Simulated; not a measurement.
# How the band gap of B20 (FeSi-type) SiOs moves with the method

No measured value is used here.

| level (code) | value (eV) | cell (Å³/atom) |
|---|---|---|
| LDA | 0.49 | 13.15 |
| PBEsol | 0.50 | 13.33 |
| r²SCAN | 0.63 | 13.46 |
| r²SCAN-D4 | 0.63 | 13.34 |
| r²SCAN+rVV10 | 0.63 | 13.36 |
| HSE06 | ___ | 13.46 |
| PBE0 | ___ | 13.46 |

Task: Complete the blanks.

Result: 
- HSE06, value (eV): 1.19
- PBE0, value (eV): 1.88

Computed values are for a static lattice. Spin–orbit coupling is included only where a level's name says +SOC; with heavier elements it mostly lowers gaps and can invert bands.  LDA, PBEsol, r²SCAN, r²SCAN-D4, r²SCAN+rVV10, HSE06, PBE0: the gap is read on the k mesh or supercell of the run alone and can be too large. Values are at the level's own equilibrium cell; HSE06 at the r²SCAN cell; PBE0 at the r²SCAN cell. K meshes differ between the levels. The program's density-functional and Hartree–Fock values are scalar-relativistic unless marked +SOC, with PAW data made under PBE.
